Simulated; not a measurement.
## Energy of TaGe (space group No. 194) less that of TaGe (space group No. 187), by level of theory

Both crystals are hypothetical: TaGe set in the NiAs structure type (No. 194) and in the WC type (No. 187). No measured value is used here.

```
level (code)         value (meV/atom)
-------------------  ----------------
PBE                        ?
PBEsol                     6
PBE-D3(BJ)                 6
```

**Question.** What belongs in the gaps?

**Answer.** 
- PBE, value (meV/atom): 8

Density-functional levels without +SOC have no spin–orbit coupling. Each level is taken at its own relaxed cell. The program's density-functional and Hartree–Fock values are scalar-relativistic unless marked +SOC, with PAW data made under PBE.
